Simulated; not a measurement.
BeS under load (space group F-43m), PBEsol, rigid bands. Condition of this run: hydrostatic pressure 15 GPa (the target of the relaxation). Band gap 2.60 eV, N_c = 1.79e19 cm⁻³ and N_v = 7.70e19 cm⁻³ at 300 K, conductivity masses of 0.344 mₑ (electrons) and 0.593 mₑ (holes). Take k_BT = 0.02585 eV.

Find the intrinsic carrier density and the intrinsic Fermi level.

n_i = √(N_c N_v) exp(−E_g/2k_BT) = 3.71e19 × exp(−50.29) = 5.4e-3 cm⁻³. The level lies (k_BT/2) ln(N_v/N_c) = 19 meV from mid-gap (positive towards the conduction band). Each 0.1 eV added to the gap lowers n_i by a factor of 6.9.

What thermal injection velocity √(2k_BT/πm) limits a ballistic channel?

9.17e6 cm/s for electrons and 6.99e6 cm/s for holes, a ratio of √(m_h/m_e) = 1.31, for dilute carriers.

A film of it is 2 nm thick. Estimate the confinement energies in an infinite well.

ħ²π²/(2m t²) = 0.376 eV·nm²/(m/mₑ × t²) gives 273 meV for electrons and 159 meV for holes, so the gap would widen to about 3.03 eV. Finite barriers and nonparabolic bands lower this, and with several valleys or bands the heaviest mass along the normal sets the lowest level, not this average.

Rigid bands with the computed gap; masses take one relaxation time for all states. Spin-orbit coupling is left out; where it splits the top of the valence band, N_v and the p-type Seebeck coefficient come out somewhat high without it.
